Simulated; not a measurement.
**Pt: tensor shear ε_xy = +0.57 %**

The parent structure is Pt in the fcc (Cu type) structure (space group Fm-3m, No. 225; a = 3.9721 Å; relaxed with 0.1 eV smearing). Axes: x, y, z lie along the cube axes.

Modification: a pure shear with ε_xy = ε_yx = 0.0057; the atoms relax in the strained cell.

Method: PBE, no spin-orbit coupling. k-mesh 28×28×28 (Γ-centred); smearing 0.1 eV (Fermi–Dirac).

The volume per atom stays 15.67 Å³ and the shortest interatomic distance shrinks by 0.016 Å, from 2.809 Å to 2.793 Å. The energy rises by 0.5 meV/atom and the pressure (mean of the normal stresses, compression positive) remains 0.0 GPa. The band gap remains zero and the stress (xx, yy, zz, yz, xz, xy; compression positive) comes out as (0.1, 0.1, 0.0, 0.0, 0.0, -0.8) GPa.

Stability against distortions was not tested. The final runs are not spin-polarised.
